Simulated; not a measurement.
**Step by step: formation energy of SiC (R-3m) from the elements**

We look at the formation energy of SiC (R-3m) from the elements. Reaction: C (graphite) + Si (diamond) → SiC (R-3m). The sign is products less reactants. The value is per atom of the solid.

SiC (R-3m), 4 atoms in the cell; this is a structure built by hand that this text hasn't matched to a measured one. Conventional cell: a = 3.075 Å, b = 3.075 Å, c = 15.914 Å, α = 90.00°, β = 90.00°, γ = 120.00°.

Setting: static, neutral cells (PAW) whose structures rest at the PBE+D3(BJ) level. The program runs with its PAW set soft_1. Other levels take these structures, unless marked own geometry. The lattices are those relaxed with PBE+D3(BJ), so at other levels the solids can be strained, which adds to the spread. A dispersion term (D3(BJ), or D4 for r2SCAN) was computed beside these levels and is taken off wherever the name lacks it. Space groups of crystals are read within 0.01 Å.

Total energies of the cells in eV, at zero smearing width. They compare only within one column; the weights balance every element.

```csv
cell,atoms,weight,PBE,r2SCAN+D4 (own geometry)
SiC (R-3m),4,+2,-1772.98111,-1781.59479
C (graphite),4,−1,-1003.71747,-1006.96563
Si (diamond),2,−2,-1271.61463,-1278.37007
```

PBE: 2 × (-1772.98111) − (-1003.71747) − 2 × (-1271.61463) = 0.984 eV; dividing by 8 atoms gives 0.12 eV/atom.

r2SCAN+D4 (own geometry): 2 × (-1781.59479) − (-1006.96563) − 2 × (-1278.37007) = 0.516 eV; dividing by 8 atoms gives 0.06 eV/atom.

What follows from the PBE value: A formula unit of SiC has 2 atoms, so it forms with 0.1231 × 2 = 0.246 eV, or 23.7 kJ/mol at 96.485 kJ/mol per eV.
